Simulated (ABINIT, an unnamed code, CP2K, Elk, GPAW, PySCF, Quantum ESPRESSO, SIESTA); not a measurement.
**Code comparison for As (P-1, 2 atoms in the cell)**

Self-consistent single point, at a second geometry (lattice scaled by 0.98). First geometry:

```
CELL_PARAMETERS angstrom
      1.87741     1.08392     3.70434
     -1.87741     1.08392     3.70434
      0.00000    -2.16785     3.70434
ATOMIC_POSITIONS crystal
  As 0.21578 0.22546 0.22706
  As 0.78422 0.77454 0.77294
```

Shared settings, as the unnamed code writes them: kpoints.mp_grid.grid = 7 7 7; scf.occupations.method = fermi_dirac; scf.occupations.width = 0.0073 Ry. Potentials and cutoffs stand in the table.

| code | model | ΔF from the first geometry (meV/atom) | pressure (GPa) | largest force (eV/Å) | cutoff |
|---|---|---|---|---|---|
| ABINIT | PBE, PAW (JTH v2.0 PBE PAW) | 43.1 | 7.93 | 1.155 | 20 Ha |
| PySCF | PBE, Gaussian basis gth-dzvp-molopt-sr, GTH pseudopotentials gth-pbe, FFT density fitting with multigrid | 48.3 | – | – | grid 50 Ha |
| Elk | PBE, all-electron FP-LAPW, Elk's shipped species files, APW+lo basis with extra local orbitals | 40.6 | – | – | rgkmax 7.5 |
| GPAW | PBE, GPAW PAW datasets PBE (gpaw-data 1.0.1) | 44.5 | 8.15 | 1.204 | 600 eV |
| SIESTA | GGA PBE, numerical atomic orbitals DZP, PseudoDojo PBE standard norm-conserving potentials (rewritten from UPF to PSML) | 82.4 | 13.26 | 2.182 | grid 300 Ry |
| CP2K | PBE, GPW, DZVP-MOLOPT-SR-GTH basis, GTH-PBE potentials (GTH_POTENTIALS) | 48.3 | 8.63 | 1.336 | grid 400 Ry |
| unnamed code | PBE, default PAW files | 42.2 | 7.80 | 1.127 | 30.9 Ry |
| Quantum ESPRESSO | PBE, SSSP 1.1.2 precision (PBE) pseudopotentials | 43.9 | 8.06 | 1.183 | 45 Ry |

A dash marks a value that a program does not give, or that is left out as unsure.

The spread over the programs that give each value: ΔF from the first geometry within 41.8 meV/atom; pressure within 5.46 GPa; largest force within 1.055 eV/Å.

PySCF, SIESTA and CP2K use small atom-centred bases, whose incompleteness enters pressures, forces and empty levels differently from a plane-wave cutoff. Elk treats all electrons, but the usual bases taken here (sphere radii, linearisation, local orbitals, empty states) were not tested for convergence, so the values are no reference for the others. The unnamed code's pressure is given at a fixed set of plane waves, as the other plane-wave codes print theirs. In the pressure, SIESTA (by 5.26) lies more than 1 GPa from the median of the plane-wave programs. In the force vectors, SIESTA (by 1.029) and CP2K (by 0.169) lie more than 0.08 eV/Å from the median of the plane-wave programs.

The starting cell comes from a database of computed structures (which also holds hypothetical and non-ambient phases and stackings), without a prior relaxation at this level. Its atoms were displaced at random from the sites of space group no. 166. For this run, on top of that: lattice scaled by 0.98.

Left out of this page: FLEUR (unsound by tests on forces, stress, charge or solver warnings).

Keys are those of the unnamed code.
